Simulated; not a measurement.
```yaml
crystal:
  lattice:
    - [14.50000, 0.00000, 0.00000]
    - [0.00000, 15.00000, 0.00000]
    - [0.00000, 0.00000, 5.37537]
  atoms:
    - { symbol: Zn, position: [0.40225, 0.44544, 0.01351] }
    - { symbol: O, position: [0.38722, 0.43706, 0.36249] }
    - { symbol: Zn, position: [0.40225, 0.55456, 0.51351] }
    - { symbol: O, position: [0.38722, 0.56294, 0.86249] }
    - { symbol: Zn, position: [0.50000, 0.39089, 0.51351] }
    - { symbol: O, position: [0.50000, 0.37412, 0.86248] }
    - { symbol: Zn, position: [0.50000, 0.60911, 0.01351] }
    - { symbol: O, position: [0.50000, 0.62588, 0.36248] }
    - { symbol: Zn, position: [0.59775, 0.44544, 0.01351] }
    - { symbol: O, position: [0.61278, 0.43706, 0.36249] }
    - { symbol: Zn, position: [0.59775, 0.55456, 0.51351] }
    - { symbol: O, position: [0.61278, 0.56294, 0.86249] }
```

Calculation: PBE (plane waves to 420 eV, PAW). Mesh 1×1×6. No spin polarisation, so a magnetic state wasn't tested. Periodic along z alone, with about 11 Å of vacuum beside it. An idealised model, cut from the bulk lattice. It keeps the symmetry and period of its start, so it need not be a minimum against all distortions.

Question: Tabulate the two highest filled and two lowest empty levels along the axis, from the valence top.

Answer: 
```json
[
 {"k (2π/c)": "0.000", "v2 (eV)": "-0.17", "v1 (eV)": "0.00", "c1 (eV)": "2.00", "c2 (eV)": "3.81"},
 {"k (2π/c)": "0.042", "v2 (eV)": "-0.17", "v1 (eV)": "-0.02", "c1 (eV)": "2.02", "c2 (eV)": "3.81"},
 {"k (2π/c)": "0.083", "v2 (eV)": "-0.20", "v1 (eV)": "-0.07", "c1 (eV)": "2.10", "c2 (eV)": "3.84"},
 {"k (2π/c)": "0.125", "v2 (eV)": "-0.24", "v1 (eV)": "-0.15", "c1 (eV)": "2.21", "c2 (eV)": "3.87"},
 {"k (2π/c)": "0.167", "v2 (eV)": "-0.28", "v1 (eV)": "-0.26", "c1 (eV)": "2.35", "c2 (eV)": "3.93"},
 {"k (2π/c)": "0.208", "v2 (eV)": "-0.28", "v1 (eV)": "-0.28", "c1 (eV)": "2.51", "c2 (eV)": "4.00"},
 {"k (2π/c)": "0.250", "v2 (eV)": "-0.29", "v1 (eV)": "-0.29", "c1 (eV)": "2.69", "c2 (eV)": "4.08"},
 {"k (2π/c)": "0.292", "v2 (eV)": "-0.31", "v1 (eV)": "-0.31", "c1 (eV)": "2.89", "c2 (eV)": "4.18"},
 {"k (2π/c)": "0.333", "v2 (eV)": "-0.33", "v1 (eV)": "-0.33", "c1 (eV)": "3.09", "c2 (eV)": "4.30"},
 {"k (2π/c)": "0.375", "v2 (eV)": "-0.36", "v1 (eV)": "-0.36", "c1 (eV)": "3.29", "c2 (eV)": "4.25"},
 {"k (2π/c)": "0.417", "v2 (eV)": "-0.40", "v1 (eV)": "-0.40", "c1 (eV)": "3.50", "c2 (eV)": "4.16"},
 {"k (2π/c)": "0.458", "v2 (eV)": "-0.42", "v1 (eV)": "-0.42", "c1 (eV)": "3.70", "c2 (eV)": "4.04"},
 {"k (2π/c)": "0.500", "v2 (eV)": "-0.43", "v1 (eV)": "-0.43", "c1 (eV)": "3.88", "c2 (eV)": "3.88"}
]
```
